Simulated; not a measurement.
**PbS: response to strain**

Base system: PbS in the rock salt structure (space group Fm-3m, No. 225; a = 5.975 Å).

Strains are applied to the cell and any free atomic positions relax.

Calculations: r2SCAN (PAW; 500 eV plane waves; spin-orbit coupling left out).

Candidates:
(a) isotropic strain +3.00 %
(b) isotropic strain +1.00 %
(c) isotropic strain +0.50 %
(d) isotropic strain +2.50 %

Notes on the quantities. energy relative to the base: free energy F.

Question: Order them by energy relative to the base, lowest first.

Answer: (c) isotropic strain +0.50 % (+1.1 meV/atom), (b) isotropic strain +1.00 % (+4.2 meV/atom), (d) isotropic strain +2.50 % (+25 meV/atom), (a) isotropic strain +3.00 % (+35 meV/atom)

Stability against distortions was not tested.
